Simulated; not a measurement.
CdS under load (space group P6_3mc), PBEsol with spin-orbit coupling, rigid bands. Condition of this run: uniaxial stress zz = -1 GPa (compression positive) (the target of the relaxation). Band gap 1.03 eV, N_c = 1.15e18 cm⁻³ and N_v = 3.84e19 cm⁻³ at 300 K, conductivity masses along z (a = (4.10, 0.00, 0.00) Å; b = (-2.05, 3.55, 0.00) Å; c = (0.00, 0.00, 6.81) Å) of 0.123 mₑ (electrons) and 1.64 mₑ (holes). Take k_BT = 0.02585 eV.

### Question
A film of it is 3 nm thick, with its normal along the direction named. Estimate the confinement energies in an infinite well.

### Answer
ħ²π²/(2m t²) = 0.376 eV·nm²/(m/mₑ × t²) gives 340 meV for electrons and 25.5 meV for holes, so the gap would widen to about 1.40 eV. Finite barriers and nonparabolic bands lower this, and with several valleys or bands the heaviest mass along the normal sets the lowest level, not this average.

### Question
What built-in voltage has an abrupt junction with N_A = 1e17 and N_D = 1e17 cm⁻³, all dopants ionised?

### Answer
V_bi = E_g/e − (k_BT/e) ln(N_c N_v/(N_A N_D)) = 1.03 − 0.02585 × 8.39 = 0.81 V, for the computed gap.

### Question
What thermal injection velocity √(2k_BT/πm) limits a ballistic channel along the direction named?

### Answer
1.53e7 cm/s for electrons and 4.20e6 cm/s for holes, a ratio of √(m_h/m_e) = 3.65, for dilute carriers.

Rigid bands with the computed gap; masses take one relaxation time for all states.
